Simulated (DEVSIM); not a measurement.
System: Al/SiO2/p-Ge capacitor, at 300 K.

Layer 1 from the left is SiO2, thickness (nm) 32.0. Layer 2 from the left is Ge, thickness (nm) 790, Na (cm⁻³) 5.7e17.

Metal gate on the left, work function 4.1 eV. Fixed charge at the semiconductor interface 2.7e11 cm⁻² (in units of +e); no interface traps.

This is a model device: material constants are rounded textbook-type values typed into the input, and sizes, dopings and lifetimes were drawn at random. Values at 300 K.

SiO2: gap (eV) 9, affinity (eV) 0.9, permittivity 3.9. Ge: gap (eV) 0.664, affinity (eV) 4, permittivity 16, Nc (cm⁻³) 1.04e19, Nv (cm⁻³) 6e18.

DEVSIM, 1D Poisson equation in equilibrium, Boltzmann statistics, complete ionisation; no quantum confinement or tunnelling. Metal contacts follow the ideal Schottky-Mott rule: no Fermi-level pinning, no interface dipoles.

Question: What does the simulation give for the flat-band voltage, the minimum of the low-frequency capacitance?

Answer: flat-band voltage -0.90 V; minimum of the low-frequency capacitance 0.0854 μF/cm².
